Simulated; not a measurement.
Data:

```
CELL_PARAMETERS angstrom
      2.68660     1.55111     4.50654
     -2.68660     1.55111     4.50654
      0.00000    -3.10222     4.50654
ATOMIC_POSITIONS crystal
  Mg 0.00000 0.00000 0.00000
  Mg 0.50000 0.50000 0.50000
  Mg 0.29593 0.29593 0.29593
  Mg 0.70407 0.70407 0.70407
  O  0.28683 0.89007 0.60305
  O  0.71317 0.10993 0.39695
  O  0.89007 0.60305 0.28683
  O  0.10993 0.39695 0.71317
  O  0.60305 0.28683 0.89007
  O  0.39695 0.71317 0.10993
```

Spin-polarised, with starting moments of sign Mg0 Mg0 Mg0 Mg0 O+ O+ O+ O+ O+ O+.

All numbers come from DFT with PBEsol, PAW potentials and a 420 eV plane-wave cutoff, no spin-orbit coupling. k-mesh 11×11×11 (Γ-centred); smearing 0.05 eV (Fermi–Dirac).

Predict the largest site moment.

0.60 μB.

Predict the space group.

R-3 (No. 148).

The magnetic state is the one reached from the starting moments; the real material's order can differ, and small cells can't hold many antiferromagnetic ones. Whether these cells are dynamically stable was not tested. The cell was made from Al2O3 by this change: Al → Mg; the result is a hypothetical phase, not in the database extracts checked.
